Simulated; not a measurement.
Pressure series in PbTiO3

Consider PbTiO3 in the cubic perovskite structure (space group Pm-3m, No. 221; a = 3.9195 Å).

Cell and atoms are relaxed at each pressure.

All numbers come from plane-wave PAW DFT at the PBEsol level (unnamed code 420 eV), without spin-orbit coupling, earlier PAW set.

Candidates:
(a) pressure 9 GPa
(b) pressure 4.5 GPa
(c) pressure −1 GPa

For the base:

- Band gap: 1.58 eV

**Question.** Order them by band gap, lowest first.

**Answer.** (a) pressure 9 GPa (1.51 eV), (b) pressure 4.5 GPa (1.54 eV), (c) pressure −1 GPa (1.59 eV)

Spin-orbit coupling, missing from the scalar runs, can matter with Pb. Load acts through the strain it causes; cell and atoms are relaxed under it. No phonon test of stability was made. No other phases were tried under pressure. The final runs are not spin-polarised. Many cubic perovskites are stable only at high temperature; tilts and polar distortions were not tested. This is not the structure that PbTiO3 has at room temperature and ambient pressure.
